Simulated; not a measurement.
**Worked sum: energy of the reaction between neutral defects in AlN (wurtzite, P6₃mc)**

We look at the energy of the reaction between neutral defects in AlN (wurtzite, P6₃mc). Reaction: cell B + Al (fcc) → cell A. Negative: the products are lower in energy.

A: a supercell of 72 sites of AlN (wurtzite, P6₃mc) with Nb off the lattice sites (6 N at 2.21–2.37 Å and 6 Al at 2.29–2.48 Å); an odd number of electrons; spin state with PBE: net moment 1.0 μB a cell.

B: a supercell of 72 sites of AlN (wurtzite, P6₃mc) with Nb on an Al site (5 N at 2.04–2.72 Å); spin state with PBE: net moment 2.0 μB a cell.

Method: PAW, neutral cells at 0 K with nuclei at rest, on structures from PBE. The program runs with its PAW set soft_1. Other levels take these structures. The lattices are those relaxed with PBE, so at other levels the solids can be strained, which adds to the spread. Larger cells are relaxed from a start prepared with the learned potential CHGNet, on a coarser mesh till forces fall under 0.03 eV/Å, which some starts already meet. A dispersion term (D3(BJ), or D4 for r2SCAN) was computed beside these levels and is taken off wherever the name lacks it. Space groups of crystals are read within 0.01 Å. No Hubbard U is applied. No search over spin orders was made beyond those shown. Cell A has symmetry P3m1 within 0.02 Å and got no random move, so less symmetric positions, which may lie lower, weren't tried. Cell B has symmetry P3m1 within 0.02 Å and got no random move, so less symmetric positions, which may lie lower, weren't tried.

Total energies of the cells in eV, at zero smearing width. They compare only within one column; the weights balance every element.

```tsv
cell	atoms	weight	PBE	PBEsol
A: AlN:Nb_i	73	+1	-37814.90565	-37099.94325
B: AlN:Nb_Al	72	−1	-37284.07225	-36581.45093
Al (fcc)	1	−1	-537.50448	-524.54858
```

PBE: (-37814.90565) − (-37284.07225) − (-537.50448) = 6.671 eV.

PBEsol: (-37099.94325) − (-36581.45093) − (-524.54858) = 6.056 eV.

What follows from the PBE value: Per mole of the reaction as written, 6.671 eV × 96.485 = 643.7 kJ.
